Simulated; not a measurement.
Here is the system:

```
CaO
1.0
    0.02754     2.41540     2.41540
    2.41540     0.02754     2.41540
    2.44293     2.44293     0.00000
Ca O
1 1
Direct
  0.00000   0.00000   0.00000
  0.50000   0.50000   0.50000
```

No spin polarisation.

Calculations: PBE (PAW, no SOC). Settings: 12×12×12 k-points, 0.05 eV Fermi–Dirac smearing.

Task: What is the computed band gap?

Result: 3.62 eV.

Task: What smallest direct gap does the calculation give?

Result: 3.98 eV.

The cells carry an imposed strain or load. No phonon test of stability was made. The cell was made from CaO in the rock salt structure (space group Fm-3m, No. 225) by this change: tensor shear ε_xy = +1.14 %.
